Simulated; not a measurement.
```xyz
24
Lattice="4.5115 0.0810 5.3395 -5.3407 5.2270 -0.0105 -5.6035 -5.4878 0.0439" Properties=species:S:1:pos:R:3 pbc="T T T"
Hf    -4.5197     2.4862     3.6975
Hf    -4.6511    -2.8712     3.7247
Y     -1.7252     2.7246     1.5531
Y     -1.8566    -2.6328     1.5803
Y      3.1095    -0.1763     4.1921
Y     -2.3626    -0.3068     4.2088
Hf    -4.0063     0.1614     1.1702
Hf    -9.4783     0.0310     1.1869
O      1.4821    -1.3200     5.2573
O     -3.9900    -1.4504     5.2740
O     -2.6736     1.3157    -0.0015
O     -8.1457     1.1853     0.0153
O     -2.9262     1.1907     2.6782
O     -3.0576    -4.1667     2.7055
O     -3.4787     3.9442     2.5550
O     -3.6101    -1.4132     2.5822
O     -5.3186     1.4953     1.9449
O     -5.4500    -3.8621     1.9721
O     -0.8272     3.4814     3.5412
O     -0.9587    -1.8759     3.5684
F     -5.8857    -0.9885     0.9070
F     -0.4136    -0.8581     0.8903
F     -5.9603     0.8087     4.6447
F     -0.4882     0.9391     4.6279
```

Levels used, each named beside its values: PBE (plane waves to 420 eV, PAW); PBE with spin-orbit coupling (plane waves to 420 eV, PAW); HSE06 (plane waves to 420 eV, PAW). Geometries and values that name no level are of the first. Values not marked SOC have no spin–orbit coupling; PBE gaps are too small against experiment. Its k-point mesh 4×4×4, Fermi–Dirac width 0.01 eV. HSE06 ran on meshes of its own (3×3×3); its edges and gaps are taken over the mesh and over extra points off it, mostly where PBE has its edges.

### Question
Give the composition and order of this alloy cell, and its volume, bond lengths and gap.

### Answer
A 24-atom cell of (Hf,Y)(O,F)O started in the baddeleyite structure, site fractions Hf 0.500, Y 0.500, O 0.500, F 0.500, short-range order -0.43 among the nearest mixed sites of the first mixed sublattice (0 is random, a negative value favours unlike neighbours), space group P1 at the end.
```
Quantity                                                                                         Value
--------------------------------------------------------  --------------------------------------------
volume per atom                                                                               13.07 Å³
Hf–O bonds (within 1.22 times the sum of covalent radii)  2.150 Å on average, from 1.984 to 2.293 (22)
O–Y bonds (within 1.22 times the sum of covalent radii)   2.285 Å on average, from 2.201 to 2.378 (22)
F–Hf bonds (within 1.22 times the sum of covalent radii)   2.288 Å on average, from 2.219 to 2.406 (6)
F–Y bonds (within 1.22 times the sum of covalent radii)    2.341 Å on average, from 2.289 to 2.389 (6)
PBE gap over the mesh and listed points off it                                                 4.41 eV
HSE06 gap (3×3×3 mesh)                                                                         6.05 eV
PBE+SOC gap over the mesh and listed points off it                                             4.39 eV
```
